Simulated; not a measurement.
Al2O3 under load (space group R-3c), PBEsol, rigid bands. Condition of this run: hydrostatic pressure 15 GPa (the target of the relaxation). Band gap 6.70 eV, N_c = 6.78e18 cm⁻³ and N_v = 1.70e20 cm⁻³ at 300 K, conductivity masses along y (a = (2.34, 1.35, 4.25) Å; b = (-2.34, 1.35, 4.25) Å; c = (0.00, -2.71, 4.25) Å) of 0.403 mₑ (electrons) and 4.99 mₑ (holes). Take k_BT = 0.02585 eV.

Q: Find the intrinsic carrier density and the intrinsic Fermi level.

A: n_i = √(N_c N_v) exp(−E_g/2k_BT) = 3.39e19 × exp(−129.58) = 1.8e-37 cm⁻³. The level lies (k_BT/2) ln(N_v/N_c) = 42 meV from mid-gap (positive towards the conduction band). Each 0.1 eV added to the gap lowers n_i by a factor of 6.9.

Q: A film of it is 3 nm thick, with its normal along the direction named. Estimate the confinement energies in an infinite well.

A: ħ²π²/(2m t²) = 0.376 eV·nm²/(m/mₑ × t²) gives 104 meV for electrons and 8.37 meV for holes, so the gap would widen to about 6.81 eV. Finite barriers and nonparabolic bands lower this, and with several valleys or bands the heaviest mass along the normal sets the lowest level, not this average.

Q: What thermal injection velocity √(2k_BT/πm) limits a ballistic channel along the direction named?

A: 8.48e6 cm/s for electrons and 2.41e6 cm/s for holes, a ratio of √(m_h/m_e) = 3.52, for dilute carriers.

Rigid bands with the computed gap; masses take one relaxation time for all states. Spin-orbit coupling is left out; where it splits the top of the valence band, N_v and the p-type Seebeck coefficient come out somewhat high without it.
